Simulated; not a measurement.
Band structure of WSi₂ (P1, 3 atoms in the cell).

```xyz
3
Lattice="-1.6050 1.6050 3.9150 1.6050 -1.6050 3.9150 1.6050 1.6050 -3.9150" Properties=species:S:1:pos:R:3 pbc="T T T"
Si    -0.0071     0.0057     5.1910
Si    -0.0267    -0.0617     2.6902
W      0.0338     0.0560    -0.0512
```

Level of theory: PBE, PAW files (plane waves).

Settings: kpoints.mp_grid.grid = 7 7 9; hamiltonian.xc = pbe; hamiltonian.pseudopotentials = {kind: paw} (an earlier, softer set of the program's PAW files); scf.occupations.method = gaussian; scf.occupations.width = 0.136 eV; kpoints.band_path.npoints = 8.

The starting cell has typed, rounded lattice constants, without a prior relaxation at this level. Its atoms were displaced at random from the sites of space group no. 139. Spin-orbit coupling is off. Spin polarisation is off.

Levels in eV from the Fermi level, bands 8 to 14:
```
point      8      9     10     11     12    13    14
-----  -----  -----  -----  -----  -----  ----  ----
Γ      -3.48  -2.69  -2.63   0.47   2.76  2.89  3.11
X      -5.29  -4.73  -3.25  -1.93   2.99  3.00  3.18
Y      -4.95  -3.86  -3.11  -2.47   2.14  2.21  3.09
S      -3.10  -2.84  -2.37  -0.27   1.88  2.40  3.85
Z      -2.33  -0.82  -0.69  -0.38  -0.34  0.73  4.51
S1     -3.10  -2.84  -2.37  -0.27   1.88  2.40  3.85
N      -4.75  -3.01  -2.65  -0.37   2.71  3.31  3.80
P      -6.23  -2.85  -2.51  -2.49   0.28  3.00  3.49
Y1     -4.93  -3.87  -3.12  -2.47   2.11  2.23  3.04
```

Bands cross the Fermi level along this path, so the cell is metallic at this level.

Keys are those of the program.
